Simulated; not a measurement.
The parent structure is Ba in the bcc (W type) structure (space group Im-3m, No. 229; a = 5.021 Å).

(Cell as relaxed with PBE.)

Levels (PAW): PBE (420 eV, no spin-orbit coupling); PBEsol (420 eV, without spin-orbit coupling).

Each level relaxes its own structure.

| base | PBE | PBEsol |
|---|---|---|
| volume per atom | 63.30 Å³ | 58.13 Å³ |
| lattice parameter a | 5.021 Å | 4.881 Å |
| band gap | zero | zero |

One thing is altered: cell and atoms relaxed at a pressure of 3 GPa.

| quantity | PBE | PBEsol |
|---|---|---|
| shortest interatomic distance | 4.005 Å | ___ |
| band gap | zero | ___ |

Problem. What does PBEsol give?

Solution. 
- shortest interatomic distance, PBEsol: 3.902 Å
- band gap, PBEsol: zero

PBE's shortest interatomic distance lies 0.103 Å above PBEsol's (2.6 %); the two agree on the band gap. Neither level is exact; PBEsol is the comparison here, not a measurement.

Load acts through the strain it causes; cell and atoms are relaxed under it. Stability against distortions was not tested. The base started in Cmcm and relaxed to Im-3m at this level.
